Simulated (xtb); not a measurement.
xtb 6.7.1, GFN2-xTB: Zr(NEt2)4 (CC[N](CC)[Zr]([N](CC)CC)([N](CC)CC)[N](CC)CC), 61 atoms. The geometry is a generated start, not checked to be a minimum at this level.

run flags: --grad
method: GFN2-xTB
--acc: 1 (default)
--etemp (K): 300 (default)
basis functions: 130
valence electrons: 128

Charge 0 and multiplicity 1 are set for this test and not shown to be the ground state.

One run each on 1 thread. Values of broydamp tried: 0.02, 0.05, 0.1, 0.2, 0.4 (default), 0.6, 0.8, 1.

Predict the course of the SCC iterations along this series.

Fewest SCC iterations, within one of each other: 0.2 with 14, 0.4 (default) with 13, 0.6 with 14. The count rises to 22 at 0.02. All converge to one solution.

```json
[
 {"broydamp": "0.02", "SCC iterations": "22", "end": "same solution"},
 {"broydamp": "0.05", "SCC iterations": "20", "end": "same solution"},
 {"broydamp": "0.1", "SCC iterations": "16", "end": "same solution"},
 {"broydamp": "0.2", "SCC iterations": "14", "end": "same solution"},
 {"broydamp": "0.4 (default)", "SCC iterations": "13", "end": "same solution"},
 {"broydamp": "0.6", "SCC iterations": "14", "end": "same solution"},
 {"broydamp": "0.8", "SCC iterations": "15", "end": "same solution"},
 {"broydamp": "1", "SCC iterations": "15", "end": "same solution"}
]
```
